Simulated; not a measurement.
Starting geometry of a relaxation of a model of amorphous Hf₁₈O₃₇Sr, as a machine-learned potential (CHGNet) left it. It is a model cell: composition and starting density were chosen by hand, and all elements were melted together.

```
CELL_PARAMETERS angstrom
      9.01332     0.00000     0.00000
      0.00000     9.01332     0.00000
      0.00000     0.00000     9.01332
ATOMIC_POSITIONS crystal
  Hf 0.05180 0.31794 0.96003
  Hf 0.71541 0.68655 0.51832
  Hf 0.36032 0.08593 0.43054
  Hf 0.19136 0.39435 0.55925
  Hf 0.71742 0.08056 0.33336
  Hf 0.54747 0.38918 0.44406
  Hf 0.27073 0.47744 0.19235
  Hf 0.54955 0.15589 0.01711
  Hf 0.87243 0.97046 0.93572
  Hf 0.92665 0.44274 0.34508
  Hf 0.23257 0.89252 0.08354
  Hf 0.19472 0.06026 0.76012
  Hf 0.05660 0.67981 0.84110
  Hf 0.39111 0.43845 0.84913
  Hf 0.71656 0.57096 0.87131
  Hf 0.48800 0.87755 0.80331
  Hf 0.57577 0.73684 0.16516
  Hf 0.75963 0.21338 0.67180
  O  0.19757 0.30191 0.79142
  O  0.77347 0.09137 0.10664
  O  0.15565 0.53907 0.38123
  O  0.39920 0.09731 0.85452
  O  0.69295 0.46427 0.60417
  O  0.51169 0.12271 0.24749
  O  0.26228 0.83395 0.86514
  O  0.12248 0.08180 0.99819
  O  0.67308 0.55848 0.09105
  O  0.67796 0.85959 0.32393
  O  0.91884 0.18726 0.82830
  O  0.85971 0.67634 0.71279
  O  0.84271 0.08184 0.51847
  O  0.33722 0.94195 0.61256
  O  0.57010 0.16663 0.52085
  O  0.96404 0.36428 0.54297
  O  0.40904 0.40891 0.62768
  O  0.49271 0.63778 0.84352
  O  0.40047 0.33597 0.06123
  O  0.18674 0.16203 0.54970
  O  0.17448 0.59102 0.67777
  O  0.01635 0.90998 0.75719
  O  0.73768 0.32299 0.32610
  O  0.88854 0.65447 0.38097
  O  0.06197 0.35726 0.18200
  O  0.02539 0.80410 0.04118
  O  0.92461 0.49236 0.91367
  O  0.34746 0.68799 0.16854
  O  0.61169 0.34664 0.86636
  O  0.23831 0.95581 0.30063
  O  0.33758 0.32440 0.36711
  O  0.47559 0.91867 0.04716
  O  0.60761 0.83052 0.62925
  O  0.72206 0.79757 0.95615
  O  0.67499 0.05371 0.82482
  O  0.55439 0.60057 0.37292
  O  0.19962 0.51751 0.97402
  Sr 0.10668 0.79167 0.48505
```

Level of theory: PBE, scalar-relativistic without spin-orbit coupling (plane waves to 420 eV, PAW). Sampling: the zone centre alone; Fermi-Dirac width 0.02 eV; no spin polarisation. The cell may change its volume and shape.

Cut-offs for bonds: Hf-Hf 3.34 Å, Hf-O 2.78 Å, Hf-Sr 3.76 Å, O-O 1.58 Å, O-Sr 3.13 Å, Sr-Sr 4.18 Å. Two cations that share two anions don't count as bonded, nor two that share one unless they lie closer than Hf-Hf 3.25 Å, Hf-Sr 3.66 Å, Sr-Sr 4.07 Å.

**Question.** What does the relaxation do?

**Answer.** The energy falls by 38 meV/atom in 42 steps, and the largest force component goes from 0.43 to 0.017 eV/Å. The calculation finished and met its thresholds. The volume changes by -0.4 %, to 728.9 Å³ (the energy change holds a step of up to some meV/atom where a fresh plane-wave basis is taken at the new cell). Stress components of up to 0.1 GPa stay. Mean coordination at one set of cut-offs (metal atoms count anions alone where O, N, F or Cl are present): Hf 6.44 to 6.50, O 3.30 to 3.35, Sr 6.00 to 7.00.

**Question.** Which 12 atoms move most, and how (Å, apart from the cell's own change and a common shift)?

**Answer.** 
| atom | dx | dy | dz |
|---|---|---|---|
| O27 | -1.18 | -0.30 | 0.42 |
| O28 | -0.97 | 0.68 | -0.08 |
| O20 | 0.77 | 0.02 | 0.05 |
| O52 | -0.03 | -0.29 | 0.67 |
| Hf15 | -0.07 | -0.29 | 0.65 |
| O24 | 0.19 | 0.50 | -0.44 |
| O23 | 0.21 | -0.43 | -0.49 |
| Hf14 | -0.40 | 0.38 | -0.33 |
| O37 | -0.25 | 0.05 | -0.57 |
| Hf2 | -0.01 | -0.26 | 0.56 |
| Hf1 | -0.26 | -0.44 | 0.33 |
| O47 | 0.56 | -0.18 | 0.06 |
